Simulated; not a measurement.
Take GaAs in the zinc blende structure (space group F-43m, No. 216) as the base.

GaAs is modelled in the cubic space group F-43m (No. 216), the zinc blende structure, Pearson symbol cF8. Lattice parameters: a = 5.746 Å, b = 5.746 Å, c = 5.746 Å, α = 90.00°, β = 90.00°, γ = 90.00°. Ga on 4a sees 4 As at 2.488 Å (tetrahedral). As on 4d is coordinated by 4 Ga at 2.488 Å (tetrahedral). (Neighbours: up to the widest gap in distance over summed covalent radii, below 1.35, at either atom; cation-cation and far metal-metal contacts left out.)
(The calculation used a cell of 2 atoms; values per cell refer to that cell.)

Method: DFT with PBE, PAW potentials and a 420 eV plane-wave cutoff, no spin-orbit coupling.

Base values:

The valley order is Γ 0.16 eV; L along ⟨111⟩ 0.87 eV; a point along ⟨100⟩, about 0.9 Å⁻¹ from Γ 1.49 eV.

Now apply this change: an isotropic linear strain of −2.00 %; the atoms relax in the strained cell.

Question: What does the calculation give for the valley order after the change?

Answer: The valley order (the lowest conduction-band minima on the path, energy above the VBM, named in the base's zone) goes from Γ 0.16 eV; L along ⟨111⟩ 0.87 eV; a point along ⟨100⟩, about 0.9 Å⁻¹ from Γ 1.49 eV to Γ 0.61 eV; L along ⟨111⟩ 1.04 eV; a point along ⟨100⟩, about 0.9 Å⁻¹ from Γ 1.40 eV.

Question: How does this affect the hole mass?

Answer: The hole mass (degenerate bands, along [100]) goes from 0.012, 0.37, 0.37 mₑ to 0.035, 0.34, 0.34 mₑ (at Γ).

Question: Estimate the effect on the energy relative to the base.

Answer: The energy increases by 17 meV/atom.

Masses are band curvatures over ±0.01 Å⁻¹ around the edge. Whether these cells are dynamically stable was not tested. A zero or small gap of GaAs can be the functional's error rather than a property of the material.
